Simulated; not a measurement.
Consider Ga-vacancy pair (Ga on one host Ti site, one O site vacant) in tetragonal SrTiO3, charge state +1. Calculation: PBE, PAW (plane waves to 420 eV).

Settings: 80 host sites, the relaxed PBE lattice, one k-point at (0.250, 0.250, 0.250), smearing 0.01 eV, spin-restricted, no image-charge correction. No zero-point or tunnelling terms. The charge state is imposed; whether it is stable for some Fermi level was not computed. Forms of the defect that were not tried may lie lower. The start lies 0.12 eV above the lowest site run (PBE).

Barriers: single points on a 2×2×2 k-point mesh shifted by half a step at the bands' geometries.

Relaxed starting cell (atoms counted from 1):

```xyz
79
Lattice="11.1106 0.0000 0.0000 0.0000 11.1106 0.0000 0.0000 0.0000 7.8936" Properties=species:S:1:pos:R:3 pbc="T T T"
Sr     2.7975     0.0117     2.0504
Sr     2.7734     5.4971     2.0188
Sr     8.3528    -0.0490     2.0095
Sr     8.3323     5.5268     2.0134
Sr     0.0005     2.7414     2.0182
Sr    -0.0450     8.2773     2.0271
Sr     5.5456     2.7379     2.0280
Sr     5.5946     8.3055     2.0357
Ga    -0.1045     0.1180     0.0016
Ti    -0.0303     5.5014     0.0515
Ti     5.5427    -0.0353     0.0566
Ti     5.5895     5.4669     0.0609
Ti     2.7846     2.7071     0.0504
Ti     2.9058     8.2184     0.0163
Ti     8.3177     2.7233     0.0653
Ti     8.3626     8.2901     0.0489
O      2.7817     2.7903     1.9467
O      2.6871     8.4451     1.9047
O      8.3373     2.7752     1.9517
O      8.3294     8.3346     1.9522
O      0.0898    -0.0694     1.9369
O      0.0077     5.6034     1.9457
O      5.5419     0.0301     1.9405
O      5.5361     5.5992     1.9500
O      1.3105     4.1266    -0.0138
O      6.8491     4.0853    -0.0010
O      6.8235     9.6543    -0.0107
O      1.5508     1.2241    -0.0165
O      1.3829     7.0683    -0.0370
O      7.0437     1.3056    -0.0265
O      7.0076     6.8802    -0.0241
O      4.0715     4.3016    -0.0142
O      3.9350     9.9124    -0.0156
O      9.6345     4.2836    -0.0009
O      9.7369     9.7384    -0.0141
O      4.2995     1.5526    -0.0410
O      4.2525     7.0655    -0.0274
O      9.8018     1.5553    -0.0500
O      9.7461     6.9986    -0.0537
Sr    -0.0018     2.7606     5.9265
Sr    -0.0619     8.2674     5.9033
Sr     5.5531     2.7437     5.9391
Sr     5.6029     8.3008     5.9188
Sr     2.8047     0.0260     5.8745
Sr     2.7580     5.4890     5.9319
Sr     8.3381    -0.0545     5.9468
Sr     8.3236     5.5255     5.9598
Ti     2.7589     2.7414     3.9974
Ti     2.7369     8.3066     3.9873
Ti     8.3230     2.7165     4.0101
Ti     8.3144     8.2852     3.9942
Ti     0.0208    -0.0800     3.9634
Ti    -0.0137     5.4973     3.9942
Ti     5.5564    -0.0536     4.0036
Ti     5.5534     5.5011     4.0039
O      0.1198    -0.1101     5.9429
O      0.0136     5.5507     5.8907
O      5.5639    -0.0004     5.8951
O      5.5515     5.5729     5.8984
O      2.7658     2.8188     5.8962
O      2.6816     8.4750     5.9485
O      8.3199     2.8293     5.8920
O      8.3031     8.3690     5.8906
O      4.1012     1.3482     3.9349
O      4.0614     6.9248     3.9425
O      9.6661     1.3145     3.9583
O      9.6416     6.8850     3.9384
O      4.2453     4.1246     3.9250
O      4.2706     9.6654     3.9268
O      9.8224     4.0989     3.9092
O      9.8211     9.6498     3.9362
O      1.3140     1.5084     3.9438
O      1.3053     7.0712     3.9451
O      6.8768     1.4940     3.9348
O      6.8557     7.0608     3.9340
O      1.4842     4.2864     3.9031
O      1.5117     9.8502     3.9180
O      7.0271     4.2849     3.9079
O      7.0473     9.8394     3.8996
```
Cell charge +1.

End state 1 differs by these moves (Å; atoms that move under 0.15 Å are left out):

```tsv
atom	element	Δx	Δy	Δz
9	Ga	0.12	-0.15	0.00
11	Ti	0.14	0.13	0.01
14	Ti	-0.27	-0.05	0.06
18	O	0.27	0.02	0.01
19	O	0.11	0.10	-0.01
21	O	-0.15	-0.05	0.05
22	O	-0.16	-0.24	-0.02
23	O	-0.22	-0.28	-0.06
24	O	-0.08	-0.14	0.00
28	O	-0.22	0.23	0.09
29	O	-0.03	-0.14	0.24
30	O	-0.13	0.05	0.23
32	O	0.09	-0.16	-0.11
33	O	-2.33	-0.14	-0.03
34	O	0.08	-0.16	-0.24
36	O	-0.22	-0.35	-0.02
38	O	-0.15	-0.20	0.03
56	O	-0.07	0.13	-0.06
57	O	0.12	0.12	0.00
61	O	0.06	-0.23	-0.02
62	O	-0.17	-0.23	0.01
63	O	-0.05	-0.15	0.00
69	O	-0.13	0.00	0.15
70	O	-0.14	0.02	0.23
71	O	-0.13	0.02	0.09
72	O	0.07	-0.16	-0.09
73	O	0.08	-0.17	-0.20
74	O	0.02	-0.20	-0.17
75	O	0.07	-0.17	-0.09
76	O	-0.12	-0.17	0.00
77	O	-0.15	-0.20	0.02
78	O	-0.13	-0.19	0.00
79	O	-0.14	-0.18	0.01
```

**Question.** Estimate the forward and backward barriers to end state 1 that PBE, PAW returns for this input.

**Answer.** forward 0.50 eV, backward 0.31 eV; at the saddle point atom 33 has neighbours Ti at 1.79 Å. The saddle point's order was not checked.

End state 2 differs by these moves (Å; atoms that move under 0.15 Å are left out):

```json
[
 {"atom": "1", "element": "Sr", "Δx": "0.03", "Δy": "-0.03", "Δz": "-0.16"},
 {"atom": "3", "element": "Sr", "Δx": "-0.12", "Δy": "0.04", "Δz": "-0.11"},
 {"atom": "5", "element": "Sr", "Δx": "-0.01", "Δy": "0.10", "Δz": "-0.12"},
 {"atom": "6", "element": "Sr", "Δx": "0.04", "Δy": "-0.03", "Δz": "-0.14"},
 {"atom": "9", "element": "Ga", "Δx": "0.08", "Δy": "-0.13", "Δz": "0.08"},
 {"atom": "13", "element": "Ti", "Δx": "-0.05", "Δy": "0.04", "Δz": "-0.15"},
 {"atom": "14", "element": "Ti", "Δx": "-0.16", "Δy": "0.12", "Δz": "-0.11"},
 {"atom": "15", "element": "Ti", "Δx": "0.03", "Δy": "0.02", "Δz": "-0.16"},
 {"atom": "16", "element": "Ti", "Δx": "-0.03", "Δy": "0.05", "Δz": "-0.15"},
 {"atom": "17", "element": "O", "Δx": "-0.10", "Δy": "-0.18", "Δz": "0.06"},
 {"atom": "19", "element": "O", "Δx": "0.11", "Δy": "-0.15", "Δz": "0.06"},
 {"atom": "20", "element": "O", "Δx": "0.15", "Δy": "0.07", "Δz": "0.06"},
 {"atom": "21", "element": "O", "Δx": "-0.15", "Δy": "0.06", "Δz": "0.07"},
 {"atom": "28", "element": "O", "Δx": "-0.21", "Δy": "0.11", "Δz": "-0.17"},
 {"atom": "29", "element": "O", "Δx": "-0.02", "Δy": "-0.15", "Δz": "0.08"},
 {"atom": "32", "element": "O", "Δx": "0.06", "Δy": "-0.16", "Δz": "0.08"},
 {"atom": "33", "element": "O", "Δx": "0.20", "Δy": "-0.21", "Δz": "0.03"},
 {"atom": "34", "element": "O", "Δx": "0.06", "Δy": "-0.14", "Δz": "0.00"},
 {"atom": "35", "element": "O", "Δx": "-0.02", "Δy": "0.00", "Δz": "-0.19"},
 {"atom": "36", "element": "O", "Δx": "-0.16", "Δy": "-0.19", "Δz": "0.03"},
 {"atom": "37", "element": "O", "Δx": "-0.12", "Δy": "-0.13", "Δz": "0.07"},
 {"atom": "38", "element": "O", "Δx": "-0.09", "Δy": "-0.21", "Δz": "-0.16"},
 {"atom": "52", "element": "Ti", "Δx": "-0.04", "Δy": "0.07", "Δz": "-0.16"},
 {"atom": "55", "element": "Ti", "Δx": "0.00", "Δy": "0.06", "Δz": "-0.16"},
 {"atom": "56", "element": "O", "Δx": "1.21", "Δy": "-1.28", "Δz": "1.80"},
 {"atom": "61", "element": "O", "Δx": "0.11", "Δy": "-0.23", "Δz": "-0.01"},
 {"atom": "63", "element": "O", "Δx": "-0.12", "Δy": "-0.10", "Δz": "0.05"},
 {"atom": "66", "element": "O", "Δx": "0.06", "Δy": "-0.01", "Δz": "0.26"},
 {"atom": "69", "element": "O", "Δx": "-0.14", "Δy": "0.03", "Δz": "0.04"},
 {"atom": "71", "element": "O", "Δx": "-0.09", "Δy": "0.08", "Δz": "0.26"},
 {"atom": "72", "element": "O", "Δx": "0.00", "Δy": "-0.19", "Δz": "0.23"},
 {"atom": "73", "element": "O", "Δx": "0.04", "Δy": "-0.15", "Δz": "-0.01"},
 {"atom": "75", "element": "O", "Δx": "0.07", "Δy": "-0.13", "Δz": "-0.05"},
 {"atom": "76", "element": "O", "Δx": "-0.13", "Δy": "-0.16", "Δz": "0.01"},
 {"atom": "77", "element": "O", "Δx": "-0.20", "Δy": "-0.11", "Δz": "0.25"},
 {"atom": "78", "element": "O", "Δx": "-0.10", "Δy": "-0.15", "Δz": "-0.04"},
 {"atom": "79", "element": "O", "Δx": "-0.12", "Δy": "-0.14", "Δz": "0.02"}
]
```

**Question.** What forward and backward barriers to end state 2 does PBE, PAW give?

**Answer.** forward 0.52 eV, backward 0.64 eV; at the saddle point atom 56 has neighbours Ga at 1.79 Å. The saddle point's order was not checked.
